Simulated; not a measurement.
Phonon-limited transport in Nb (Im-3m)

Given:

```yaml
crystal:
  lattice:
    - [-1.56539, 1.56539, 1.56539]
    - [1.56539, -1.56539, 1.56539]
    - [1.56539, 1.56539, -1.56539]
  atoms:
    - { symbol: Nb, position: [0.00000, 0.00000, 0.00000] }
```

These are PBEsol, DFPT electron-phonon coupling, linearised Boltzmann equation (plane waves, PAW, scalar-relativistic) values and carry that method's errors. Condition of this run: hydrostatic pressure 30 GPa (the target of the relaxation). How the cell was made: relaxed with this functional, without spin-orbit coupling, then loaded as said.

The resistivity at 300 K comes out as 10.3 μΩ·cm, the electron mean free path at 300 K (weighted by the current that each state carries) is 3.9 nm and the resistivity times mean free path for one path shared by all states (from the Fermi surface's area) is 3.5 ×10⁻¹⁶ Ω·m². The electron-phonon coupling λ is 1.11 and the transport coupling λ_tr comes out as 1.03. The logarithmic mean phonon energy comes out as 15.9 meV and the density of states at the Fermi level is 0.61 states/(eV·spin·cell). The drude plasma energy comes out as 10.6 eV. The Hall coefficient at 300 K is 5.9 ×10⁻¹¹ m³/C.

A metal at this level (no band gap). Only scattering by harmonic phonons is included (no impurities, grain boundaries, electron-electron scattering or thermal expansion). Spin-orbit coupling is left out. Phonons are Fourier-interpolated between the q points, which in tests on eleven metals of one or two atoms moved the resistivity by up to 6 %, λ by up to 7 % and the logarithmic mean phonon energy by up to 14 %. The run warned that the eigensolver left some states short of its tolerance. Halving the electron mesh (36x36x36) moves the resistivity by up to 1 % at 300 K, the mean free path by up to 3 %, the coupling by up to 4 %. Smearing 0.20 eV; phonons on a 6x6x6 q mesh, which this run doesn't test and which matters most at low temperature.
